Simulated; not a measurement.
## Effective masses and thermopower of ZrSe2 (P-3m1)

Data:

```
ZrSe2
1.0
    3.79638     0.00000     0.00000
   -1.89819     3.28776     0.00000
    0.00000     0.00000     6.26564
Zr Se
1 2
Direct
  0.00000   0.00000   0.00000
  0.66667   0.33333   0.75026
  0.33333   0.66667   0.24974
```

These are r2SCAN+D4 with spin-orbit coupling, rigid bands (plane waves, PAW) values and carry that method's errors. Cell: cell and atoms relaxed with r2SCAN+d4.

- band gap = 0.56 eV
- electron conductivity mass (300 K, dilute) = 0.44 (x), 0.44 (y), 1.55 (z) mₑ
- hole conductivity mass (300 K, dilute) = 0.42 (x), 0.42 (y), 0.58 (z) mₑ
- effective density of states N_c (300 K) = 6.1e19 cm⁻³
- effective density of states N_v (300 K) = 1.7e19 cm⁻³
- density-of-states mass, electrons = 1.80 mₑ
- density-of-states mass, holes = 0.78 mₑ
- Seebeck coefficient, n-type 1e19 cm⁻³, 300 K = -367 μV/K
- Seebeck coefficient, p-type 1e19 cm⁻³, 300 K = 294 μV/K
- best p-type power factor at 300 K for τ = 10 fs (best axis; densities from 1e16 to 1e21 cm⁻³ tried, whether or not they can be reached) = 11.1 μW/(cm·K²) at 1e20 cm⁻³

Rigid bands; masses and Seebeck coefficients take one relaxation time τ for all states and one kind of carrier; polarons and phonon drag are left out. Geometry: cell and atoms relaxed with r2SCAN+D4.

Formula and space group known from diffraction (Crystallography Open Database), not checked to be the room-temperature form: ZrSe2 (P-3m1).
